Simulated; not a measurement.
```xyz
28
Lattice="3.8690 0.0000 0.0000 0.0000 5.4673 0.0000 0.0000 0.0000 28.2574" Properties=species:S:1:pos:R:3 pbc="T T T"
Si     0.0000    -0.1376     0.1202
Si     1.9345     1.1877     0.0372
Si     1.9345     2.4589     2.0074
Si     0.0000     3.8144     1.9540
Si     0.0000    -0.2611     3.8971
Si     1.9345     1.1029     3.9273
Si     1.9345     2.4693     5.8462
Si     0.0000     3.8349     5.8462
Si     0.0000    -0.2611     7.7953
Si     1.9345     1.1029     7.7651
Si     1.9345     2.4589     9.6850
Si     0.0000     3.8144     9.7384
Si     0.0000    -0.1376    11.5722
Si     1.9345     1.1877    11.6552
Mg     1.9345     2.8099    13.6497
S      0.0000     4.3384    13.6373
Mg     0.0000     0.2279    15.7542
S      1.9345     1.6760    15.8260
Mg     1.9345     2.9627    17.8971
S      0.0000     4.4232    17.8632
Mg     0.0000     0.2179    19.9749
S      1.9345     1.6786    19.9749
Mg     1.9345     2.9627    22.0527
S      0.0000     4.4232    22.0866
Mg     0.0000     0.2279    24.1955
S      1.9345     1.6760    24.1238
Mg     1.9345     2.8099    26.3001
S      0.0000     4.3384    26.3125
```

Methods: PBE (plane waves to 420 eV, PAW); HSE06 (plane waves to 420 eV, PAW). Geometries and values that name no level are of the first. Scalar-relativistic, without spin–orbit coupling; PBE gaps are too small against experiment. Its k-point mesh 6×5×1, Fermi–Dirac width 0.01 eV. HSE06 ran on meshes of its own (4×3×1, 5×4×5); its edges and gaps are taken over the mesh and over extra points off it, mostly where PBE has its edges.

Question: This cell holds two materials in layers. Name them, and give its gap and band alignment.

Answer: A (110) superlattice of 7 layers of Si and 7 of MgS (both in the zinc blende type), in-plane lattice that of Si; the cell holds Si14Mg7S7 (MgS held in this type, which need not be the stable form). Offsets are the edge of MgS less that of Si.
```
Property                                                                                         Result
----------------------------------------------------------------------  -------------------------------
strain of bulk MgS held on this lattice, in plane and along the normal  -3.98 and -4.05 %, then +3.97 %
PBE gap of the superlattice over the mesh and listed points off it                              0.83 eV
HSE06 gap of the superlattice over the mesh and listed points off it                            1.42 eV
valence offset, MgS less Si (PBE)                                                              -2.24 eV
valence offset, MgS less Si (HSE06 edges on the PBE line-up)                                   -2.63 eV
```
